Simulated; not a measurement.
```
CELL_PARAMETERS angstrom
      4.06484     0.00000     0.00000
      0.00000     4.06484     0.00000
      0.00000     0.00000    31.67390
ATOMIC_POSITIONS crystal
  Sr 0.00000 0.00000 0.00412
  O  0.50000 0.50000 0.99833
  Ti 0.50000 0.50000 0.06314
  O  0.50000 0.00000 0.05988
  O  0.00000 0.50000 0.05988
  Sr 0.00000 0.00000 0.12576
  O  0.50000 0.50000 0.12125
  Ti 0.50000 0.50000 0.18619
  O  0.50000 0.00000 0.18268
  O  0.00000 0.50000 0.18268
  Sr 0.00000 0.00000 0.24855
  O  0.50000 0.50000 0.24418
  Ti 0.50000 0.50000 0.30890
  O  0.50000 0.00000 0.30537
  O  0.00000 0.50000 0.30537
  Sr 0.00000 0.00000 0.37197
  O  0.50000 0.50000 0.36709
  Ti 0.50000 0.50000 0.43046
  O  0.50000 0.00000 0.42638
  O  0.00000 0.50000 0.42638
  K  0.00000 0.00000 0.48975
  O  0.50000 0.50000 0.49254
  Ta 0.50000 0.50000 0.55360
  O  0.50000 0.00000 0.55581
  O  0.00000 0.50000 0.55581
  K  0.00000 0.00000 0.61793
  O  0.50000 0.50000 0.61972
  Ta 0.50000 0.50000 0.68074
  O  0.50000 0.00000 0.68300
  O  0.00000 0.50000 0.68300
  K  0.00000 0.00000 0.74508
  O  0.50000 0.50000 0.74688
  Ta 0.50000 0.50000 0.80796
  O  0.50000 0.00000 0.81018
  O  0.00000 0.50000 0.81018
  K  0.00000 0.00000 0.87158
  O  0.50000 0.50000 0.87400
  Ta 0.50000 0.50000 0.93586
  O  0.50000 0.00000 0.93864
  O  0.00000 0.50000 0.93864
```

Values marked by level come from PBE (plane waves to 420 eV, PAW); HSE06 (plane waves to 420 eV, PAW). Geometries and values that name no level are of the first. Spin–orbit coupling is left out; the runs are not spin-polarised. Its k-point mesh 9×9×1, Fermi–Dirac width 0.05 eV. HSE06 ran on meshes of its own (5×5×5); its edges and gaps are taken over the mesh and over extra points off it, mostly where PBE has its edges.

Q: This cell holds two materials in layers. Name them, and give its band alignment.

A: A (001) superlattice of 4 unit cells of SrTiO3 and 4 of KTaO3 (both in the cubic perovskite type), in-plane lattice that of KTaO3 strained by +1 %; the cell holds Sr4O24Ti4K4Ta4 (untilted, as the cell's symmetry holds it, where a distortion can lie lower). Offsets are the edge of KTaO3 less that of SrTiO3. The two interfaces differ (TiO2 meets KO at one, TaO2 meets SrO at the other), and both layers are polar and carry fields that shift the edges across a layer by about as much as the offsets. Each offset is thus one nominal figure for the whole stack, with band edges from non-polar strained bulk cells, and not the local step at either interface.
The strain of bulk SrTiO3 held on this lattice, in plane and along the normal is +3.26 %, then -1.83 % and the strain of bulk KTaO3 held on this lattice, in plane and along the normal is +1.00 %, then -0.36 %. The slope of the mean potential energy in SrTiO3 is +2.5 MV/cm × e. The slope of the mean potential energy in KTaO3 is -1.7 MV/cm × e, the valence offset, KTaO3 less SrTiO3 (PBE) is -0.25 eV and the conduction offset, KTaO3 less SrTiO3 (PBE) comes out as +0.16 eV. The alignment (PBE) comes out as type I (straddling), the valence offset, KTaO3 less SrTiO3 (HSE06 edges on the PBE line-up) is -0.32 eV and the conduction offset, KTaO3 less SrTiO3 (HSE06 edges on the PBE line-up) comes out as -0.05 eV.
